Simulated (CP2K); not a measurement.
## Converging shifted k-point meshes: ZnS (R3m, 2 atoms in the cell)

```
ZnS
1.0
    3.84457     0.00000     0.00000
    1.92229     3.32950     0.00000
    1.92229     1.10983     3.13908
Zn S
1 1
Direct
  0.00531   0.00531   0.00531
  0.25000   0.25000   0.25000
```

Method of the run: PBE, GPW, DZVP-MOLOPT-SR-GTH basis, GTH-PBE potentials (GTH_POTENTIALS) run with CP2K 2026.2.

Base settings: CUTOFF = 600 Ry; REL_CUTOFF = 60 Ry; SMEAR/METHOD = FERMI_DIRAC; ELECTRONIC_TEMPERATURE = 232.09 K; KPOINTS/SCHEME = MONKHORST-PACK 4 4 4; GAMMA_CENTERED = T; XC_FUNCTIONAL = PBE; Zn/BASIS_SET = DZVP-MOLOPT-SR-GTH; Zn/POTENTIAL = GTH-PBE-q12; S/BASIS_SET = DZVP-MOLOPT-SR-GTH.

In this ladder: GAMMA_CENTERED = default.

Shifted meshes do not hold Γ, so a gap read on them misses any band edge there.

Only quantities that move along the ladder and can be compared are tabulated.

The starting cell has typed, rounded lattice constants, without a prior relaxation at this level. Its lattice was rescaled by up to half a per cent. One atom was moved a little off its site on purpose. Values carry the incompleteness of an atom-centred basis.

```tsv
KPOINTS/SCHEME	free energy less the last step's (meV/atom)	pressure (GPa)	largest difference of a force vector from the last step's (eV/Å)	gap on the mesh (eV)
MONKHORST-PACK 2 2 2	11.21	0.85	0.499	3.888
MACDONALD 3 3 3 0.1666666667 0.1666666667 0.1666666667	-1.01	0.62	0.096	3.387
MONKHORST-PACK 4 4 4	-0.53	0.60	0.025	2.982
MACDONALD 5 5 5 0.1 0.1 0.1	-0.16	0.60	0.007	2.714
MONKHORST-PACK 6 6 6	-0.05	0.60	0.002	2.536
MACDONALD 7 7 7 0.07142857143 0.07142857143 0.07142857143	-0.01	0.60	0.000	2.414
MONKHORST-PACK 8 8 8	0.00	0.60	0.000	2.327
MACDONALD 9 9 9 0.05555555556 0.05555555556 0.05555555556	0.00	0.60	0.000	2.263
MONKHORST-PACK 10 10 10	0.00	0.60	0.000	2.216
MACDONALD 11 11 11 0.04545454545 0.04545454545 0.04545454545	0.00	0.60	0.000	2.179
MONKHORST-PACK 12 12 12	0.00	0.60	0.000	2.150
MONKHORST-PACK 14 14 14	0.00	0.60	0.000	2.109
MACDONALD 15 15 15 0.03333333333 0.03333333333 0.03333333333	0.00	0.60	0.000	2.093
MACDONALD 17 17 17 0.02941176471 0.02941176471 0.02941176471	0.00	0.60	0.000	2.070
MONKHORST-PACK 18 18 18	0.00	0.60	0.000	2.061
```

Coarsest KPOINTS/SCHEME that holds the free energy within 5 meV/atom of the last step, with all finer ones: MACDONALD 3 3 3 0.1666666667 0.1666666667 0.1666666667; the step before is off by 11 meV/atom.

Coarsest KPOINTS/SCHEME that holds the forces within 0.01 eV/Å of the last step, with all finer ones: MACDONALD 5 5 5 0.1 0.1 0.1; the step before is off by 0.025 eV/Å.
